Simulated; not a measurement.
Results of HSE06 (plane waves, PAW) for GaSe (P-6m2, No. 187).

Settings: plane-wave cutoff 500 eV, 6×6×2 k mesh (along the axes of the cell as run), gaussian smearing 0.02 eV, scalar-relativistic PAW data made under PBE.

Cell (relaxed with r²SCAN):

```cif
data_Ga4Se4
_chemical_formula_sum 'Ga4 Se4'
_space_group_name_H-M_alt 'P 1'
_space_group_IT_number 1
_cell_length_a 3.77267
_cell_length_b 3.77267
_cell_length_c 16.66277
_cell_angle_alpha 90.000
_cell_angle_beta 90.000
_cell_angle_gamma 120.000
loop_
_space_group_symop_operation_xyz
  'x, y, z'
loop_
_atom_site_label
_atom_site_type_symbol
_atom_site_fract_x
_atom_site_fract_y
_atom_site_fract_z
_atom_site_occupancy
Ga1 Ga 0.00000 0.00000 0.07319 1
Ga2 Ga 0.00000 0.00000 0.92681 1
Ga3 Ga 0.66667 0.33333 0.42682 1
Ga4 Ga 0.66667 0.33333 0.57318 1
Se1 Se 0.66667 0.33333 0.85764 1
Se2 Se 0.66667 0.33333 0.14236 1
Se3 Se 0.33333 0.66667 0.64236 1
Se4 Se 0.33333 0.66667 0.35764 1
```

Predict the band gap.


band gap: 1.98 eV (on the SCF k mesh)

Note: cell and atoms aren't relaxed at this level (largest force component 0.10 eV/Å, pressure 0.5 GPa); the cell has widely spaced layers and the level no dispersion term, so their spacing and the moduli can rest on weak binding.

Spin–orbit coupling is not included.

The computed numbers hold no vibrational or temperature effects.

Cost on a shared machine: roughly 18 core-minutes.
